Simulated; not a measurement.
Problem. Name crystals whose mean free path at 300 K lies between 16.5 and 26 nm and whose resistivity at 300 K lies between 12.3 and 19.3 μΩ·cm, by PBEsol, DFPT electron-phonon coupling, linearised Boltzmann equation.

Solution. Many crystals can fit; among those computed here:
- ZrC (Fm-3m): 22 nm, 16.1 μΩ·cm
- HfC (Fm-3m): 24 nm, 13.5 μΩ·cm
- ZrH2 (I4/mmm): 17.0 nm, 12.4 μΩ·cm
- Ti2CS (P6_3/mmc): 21 nm, 15.4 μΩ·cm

Metals; harmonic phonons alone scatter; means over directions. The mean free path is weighted by the current that each state carries. Halving the electron mesh moves these values by up to 10 %; q meshes are mostly untested. Spin-orbit coupling is left out.

Formula and space group known from diffraction (Crystallography Open Database), not checked to be the room-temperature form: Ti2CS (P6_3/mmc), ZrH2 (I4/mmm). The missing spin-orbit coupling matters most for HfC (Fm-3m).
